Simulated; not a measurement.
**InP under a change: biaxial strain +0.48 %, plane normal [111], relaxed out of plane**

Consider InP in the zinc blende structure (space group F-43m, No. 216; a = 5.960 Å). Axes: x, y, z lie along the cube axes.

Perturbation: tensile biaxial strain of 0.48 % in the plane normal to [111], as in epitaxy on a mismatched substrate; the out-of-plane cell vector and the atoms relax.

Method: PBE, PAW, 420 eV (spin-orbit coupling left out), earlier PAW set. k-mesh 10×10×10 (Γ-centred); smearing 0.05 eV (Fermi–Dirac).

The volume per atom rises by 0.18 Å³ to 26.64 Å³ and the space group changes from F-43m (No. 216) to R3m (No. 160). The shortest interatomic distance is nearly the same (4.877 bohr against 4.879 bohr) and the energy increases by 0.5 meV/atom. The band gap decreases by 0.07 eV (0.44 eV → 0.37 eV) and the gap character remains direct at Γ. The valence-band top at Γ (three highest levels, from the VBM) becomes 0.00, -0.04, -0.04 eV (base: 0.00, 0.00, 0.00 eV) and the valley order (the lowest conduction-band minima on the path, energy above the VBM, named in the base's zone) changes from Γ 0.44 eV; L along ⟨111⟩ 1.38 eV; X along ⟨100⟩ 1.85 eV to Γ 0.37 eV; L along [111] 1.28 eV; L along [1-1-1] 1.36 eV; X along [001] 1.83 eV. The out-of-plane strain amounts to -0.27 % and the mean in-plane stress (compression positive) is -0.6 GPa.

Final structure (turned so that z lies along the plane normal):

```
CELL_PARAMETERS angstrom
      4.23444     0.00000     0.00000
      2.11722     3.66714     0.00000
      2.11722    -1.22238     3.43175
ATOMIC_POSITIONS crystal
  P  0.50078 0.74961 0.24883
  In 0.99922 0.00039 0.00117
```

No phonon test of stability was made. Labels are those of the standard path for the cell's own space group.
